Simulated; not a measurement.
## Response to strain in Mg2Si

Consider Mg$_{2}$Si (space group Fm-3m, No. 225; a = 6.365 Å). Axes: x, y, z lie along the cube axes.

Strains are applied to the cell and any free atomic positions relax; under biaxial strain the out-of-plane vector relaxes too; under stress the whole cell relaxes.

The values are results of PBE, no spin-orbit coupling, not measurements.

Notes on the quantities. energy relative to the base: free energy F; pressure: mean of the normal stresses, compression positive.

```tsv
variant	energy relative to the base	band gap	shortest interatomic distance	pressure
base	0 meV/atom	0.22 eV	2.756 Å	0.0 GPa
biaxial strain −2.73 %, plane normal [001], relaxed out of plane	+14 meV/atom	zero	2.717 Å	2.6 GPa
biaxial strain +2.64 %, plane normal [001], relaxed out of plane	+11 meV/atom	zero	2.796 Å	-2.1 GPa
biaxial strain +0.64 %, plane normal [110], relaxed out of plane	+0.7 meV/atom	0.19 eV	2.759 Å	-0.55 GPa
biaxial strain +1.22 %, plane normal [110], relaxed out of plane	+2.5 meV/atom	0.16 eV	2.761 Å	-1.00 GPa
biaxial strain −2.29 %, plane normal [111], relaxed out of plane	+9.4 meV/atom	zero	2.707 Å	2.1 GPa
biaxial strain +3.54 %, plane normal [111], relaxed out of plane	+19 meV/atom	zero	2.731 Å	-2.5 GPa
isotropic strain +5.79 %	+92 meV/atom	0.16 eV	2.916 Å	-6.44 GPa
uniaxial stress, 3 GPa compression along x	+5.4 meV/atom	zero	2.741 Å	–
uniaxial stress, 0.5 GPa tension along x	+0.2 meV/atom	0.21 eV	2.759 Å	–
```

A biaxial case was relaxed in a doubled cell and then solved in the primitive one. A case with no gap was solved on a k-mesh chosen for an insulator, which is coarse for it. Beyond what the load breaks, stability against distortions was not tested. All final runs are without spin polarisation. Gaps under 0.05 eV, about the width of the smearing, are given as zero. The zero or small gap of Mg2Si can change with the level of theory.
